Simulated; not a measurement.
Take KBr in the rock salt structure (space group Fm-3m, No. 225; a = 6.7052 Å) as the base. Axes: x, y, z lie along the cube axes.

It is then changed as follows: a free-standing slab of 2 layers (4 atoms, 2 a layer) is cut normal to the z axis, with 15 Å of vacuum and the in-plane cell held at bulk.

The values are results of DFT with PBE, PAW potentials and a 420 eV plane-wave cutoff, spin-orbit coupling left out, not measurements.

Give the band edges at the high-symmetry points of the new zone, measured from its valence-band maximum.


```csv
point,valence edge (eV),conduction edge (eV)
Γ,0.00,4.37
X,-0.20,6.42
M,-0.16,6.37
```

The gap is 4.37 eV, direct at Γ.

Whether these cells are dynamically stable was not tested. Labels are those of the standard path for the cell's own space group.
